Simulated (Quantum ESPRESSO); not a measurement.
**Worked example: self-consistent single point of Ti3Be (P6_3/mmc, 8 atoms in the cell) in Quantum ESPRESSO**

Level of theory: LDA (PZ), GBRV 1.5 ultrasoft (LDA) pseudopotentials (plane waves; Quantum ESPRESSO 7.5).

Input:

```fortran
&control
  calculation = 'scf',
  prefix = 'run',
  outdir = './tmp',
  pseudo_dir = './',
  tprnfor = .true.,
  tstress = .true.,
/
&system
  ibrav = 0,
  celldm(1) = 10.388399075,
  nat = 8,
  ntyp = 2,
  ecutwfc = 50,
  ecutrho = 400,
  occupations = 'smearing',
  smearing = 'gauss',
  degauss = 0.0073499,
/
&electrons
  conv_thr = 1.0d-9,
  mixing_beta = 0.4,
/
ATOMIC_SPECIES
Ti    47.8670  ti_lda_v1.4.uspp.F.UPF
Be     9.0122  be_lda_v1.4.uspp.F.UPF
CELL_PARAMETERS alat
   1.000000000     0.000000000     0.000000000
  -0.500000000     0.866025404     0.000000000
   0.000000000     0.000000000     0.808079371
ATOMIC_POSITIONS crystal
Ti    0.348440000    0.174220000    0.750000000
Ti    0.651560000    0.825780000    0.250000000
Ti    0.174220000    0.348440000    0.250000000
Ti    0.825780000    0.651560000    0.750000000
Ti    0.825780000    0.174220000    0.750000000
Ti    0.174220000    0.825780000    0.250000000
Be    0.666666667    0.333333333    0.250000000
Be    0.333333333    0.666666667    0.750000000
K_POINTS automatic
5 5 6  0 0 0
```

Output (repeated stretches shortened):

```
     Message from routine setup:
     using ibrav=0 with symmetry is DISCOURAGED, use correct ibrav instead
     G-vector sticks info
     --------------------
     sticks:   dense  smooth     PW     G-vecs:    dense   smooth      PW
     Sum        2989    1495    433               106073    37543    5793

     bravais-lattice index     =            0
     lattice parameter (alat)  =      10.3884  a.u.
     unit-cell volume          =     784.5679 (a.u.)^3
     number of atoms/cell      =            8
     number of atomic types    =            2
     number of electrons       =        80.00
     number of Kohn-Sham states=           48
     kinetic-energy cutoff     =      50.0000  Ry
     charge density cutoff     =     400.0000  Ry
     scf convergence threshold =      1.0E-09
     mixing beta               =       0.4000
     number of iterations used =            8  plain     mixing
     Exchange-correlation=  SLA  PZ   NOGX NOGC
                           (   1   1   0   0   0   0   0)

     crystal axes: (cart. coord. in units of alat)
               a(1) = (   1.000000   0.000000   0.000000 )
               a(2) = (  -0.500000   0.866025   0.000000 )
               a(3) = (   0.000000   0.000000   0.808079 )

     reciprocal axes: (cart. coord. in units 2 pi/alat)
               b(1) = (  1.000000  0.577350 -0.000000 )
               b(2) = (  0.000000  1.154701  0.000000 )
               b(3) = (  0.000000 -0.000000  1.237502 )

     ./ti_lda_v1.4.uspp.F.UPF
     Pseudo is Ultrasoft + core correction, Zval = 12.0
     Using radial grid of  851 points,  6 beta functions with:
     Q(r) pseudized with  6 coefficients,  rinner =    1.000   1.000   1.000
                                                       1.000   1.000

     ./be_lda_v1.4.uspp.F.UPF
     Pseudo is Ultrasoft, Zval =  4.0
     Using radial grid of  769 points,  6 beta functions with:
     Q(r) pseudized with 10 coefficients,  rinner =    1.000   1.000   1.000
                                                       1.000   1.000

     atomic species   valence    mass     pseudopotential
     Ti               12.00    47.86700     Ti( 1.00)
     Be                4.00     9.01220     Be( 1.00)

     24 Sym. Ops., with inversion, found (12 have fractional translation)

   Cartesian axes

     site n.     atom                  positions (alat units)
         1        Ti     tau(   1) = (   0.2613300   0.1508789   0.6060595  )
         2        Ti     tau(   2) = (   0.2386700   0.7151465   0.2020198  )
         3        Ti     tau(   3) = (   0.0000000   0.3017579   0.2020198  )
         4        Ti     tau(   4) = (   0.5000000   0.5642675   0.6060595  )
         5        Ti     tau(   5) = (   0.7386700   0.1508789   0.6060595  )
         6        Ti     tau(   6) = (  -0.2386700   0.7151465   0.2020198  )
         7        Be     tau(   7) = (   0.5000000   0.2886751   0.2020198  )
         8        Be     tau(   8) = (  -0.0000000   0.5773503   0.6060595  )

     number of k points=    20  Gaussian smearing, width (Ry)=  0.0073
                       cart. coord. in units 2pi/alat
        k(    1) = (   0.0000000   0.0000000   0.0000000), wk =   0.0133333
        k(    2) = (   0.0000000   0.0000000   0.2062504), wk =   0.0266667
        k(    3) = (   0.0000000   0.0000000   0.4125007), wk =   0.0266667
   [... 17 lines left out ...]

     Dense  grid:   106073 G-vectors     FFT dimensions: (  72,  72,  54)

     Smooth grid:    37543 G-vectors     FFT dimensions: (  48,  48,  40)

     Initial potential from superposition of free atoms

     starting charge      73.9995, renormalised to      80.0000

     negative rho (up, down):  5.424E-03 0.000E+00

     Self-consistent Calculation

     iteration #  1     ecut=    50.00 Ry     beta= 0.40
     Davidson diagonalization with overlap
     ethr =  1.00E-02,  avg # of iterations =  3.5

     negative rho (up, down):  6.373E-03 0.000E+00

     total energy              =    -770.79233510 Ry
     estimated scf accuracy    <       3.19377756 Ry

     iteration #  2     ecut=    50.00 Ry     beta= 0.40
     Davidson diagonalization with overlap
     ethr =  3.99E-03,  avg # of iterations =  3.0

     negative rho (up, down):  4.431E-03 0.000E+00

     total energy              =    -771.38989348 Ry
     estimated scf accuracy    <       0.25441312 Ry

     iteration #  3     ecut=    50.00 Ry     beta= 0.40
     Davidson diagonalization with overlap
     ethr =  3.18E-04,  avg # of iterations =  3.0

     negative rho (up, down):  3.293E-03 0.000E+00

     total energy              =    -771.42865577 Ry
     estimated scf accuracy    <       0.02988751 Ry

   [... 7 blocks of this kind left out ...]

     iteration # 11     ecut=    50.00 Ry     beta= 0.40
     Davidson diagonalization with overlap
     c_bands:  1 eigenvalues not converged
     ethr =  2.12E-11,  avg # of iterations =  5.7

     negative rho (up, down):  1.766E-03 0.000E+00

     total energy              =    -771.43379266 Ry
     estimated scf accuracy    <          4.2E-09 Ry

     iteration # 12     ecut=    50.00 Ry     beta= 0.40
     Davidson diagonalization with overlap
     ethr =  5.22E-12,  avg # of iterations =  5.0

     negative rho (up, down):  1.766E-03 0.000E+00

     End of self-consistent calculation

          k = 0.0000 0.0000 0.0000 (  4717 PWs)   bands (ev):

   -84.6437 -84.6437 -43.2673 -43.1165 -43.0895 -43.0895 -43.0180 -43.0180
   -20.2870 -20.1574 -20.0978 -19.9475 -19.9475 -19.8851 -19.8851 -19.8588
   -19.8588 -19.6058 -19.5392 -19.5392 -19.4709 -19.3540 -19.3350 -19.3350
   -19.3188 -19.3188   5.9494   8.9031  10.1110  10.2754  10.7406  10.7406
    10.8455  11.3047  11.3047  11.4186  11.4186  11.8680  11.8680  12.2120
    12.9719  13.1990  13.4075  13.4075  13.5109  13.7919  13.7920  15.1141

          k = 0.0000 0.0000 0.2063 (  4675 PWs)   bands (ev):

   -84.6437 -84.6437 -43.2573 -43.1267 -43.0847 -43.0847 -43.0228 -43.0228
   -20.2815 -20.1855 -20.0380 -20.0177 -20.0177 -19.9245 -19.9245 -19.7606
   -19.7606 -19.5892 -19.5255 -19.5255 -19.5115 -19.3712 -19.3358 -19.3358
   -19.3193 -19.3193   6.1840   8.7388  10.0624  10.4607  10.5973  10.8455
    10.8455  11.2240  11.2240  11.5236  11.5236  11.8876  11.8876  12.1577
    12.7742  13.5923  13.6668  13.6668  13.6772  13.6772  13.6829  15.0817

   [... 18 blocks of this kind left out ...]

     the Fermi energy is    12.5580 ev

!    total energy              =    -771.43379266 Ry
     estimated scf accuracy    <          1.3E-10 Ry
     smearing contrib. (-TS)   =      -0.00506666 Ry
     internal energy E=F+TS    =    -771.42872600 Ry

     The total energy is F=E-TS. E is the sum of the following terms:
     one-electron contribution =    -281.33095085 Ry
     hartree contribution      =     159.09016303 Ry
     xc contribution           =    -117.04999873 Ry
     ewald contribution        =    -532.13793944 Ry

     convergence has been achieved in  12 iterations

     negative rho (up, down):  1.766E-03 0.000E+00

     Forces acting on atoms (cartesian axes, Ry/au):

     atom    1 type  1   force =     0.00089124    0.00051456    0.00000000
     atom    2 type  1   force =    -0.00089124   -0.00051456    0.00000000
     atom    3 type  1   force =     0.00000000    0.00102912   -0.00000000
     atom    4 type  1   force =    -0.00000000   -0.00102912    0.00000000
     atom    5 type  1   force =    -0.00089124    0.00051456    0.00000000
     atom    6 type  1   force =     0.00089124   -0.00051456    0.00000000
     atom    7 type  2   force =     0.00000000    0.00000000    0.00000000
     atom    8 type  2   force =     0.00000000    0.00000000    0.00000000

     Total force =     0.002521     Total SCF correction =     0.000059

     negative rho (up, down):  1.766E-03 0.000E+00
          total   stress  (Ry/bohr**3)                   (kbar)     P=      -50.37
  -0.00035183  -0.00000000   0.00000000          -51.76       -0.00        0.00
  -0.00000000  -0.00035183  -0.00000000           -0.00      -51.76       -0.00
   0.00000000   0.00000000  -0.00032350            0.00        0.00      -47.59

   JOB DONE.
```

The run converged in 12 iterations.

The starting cell comes from a database of computed structures (which also holds hypothetical and non-ambient phases and stackings), without a prior relaxation at this level. Its lattice was rescaled by a random factor within 2.5 % of one. Spin polarisation is off. With a pressure of about -5 GPa the cell is away from its equilibrium volume at this level.

Cost on one core of a shared machine: roughly 80 s.
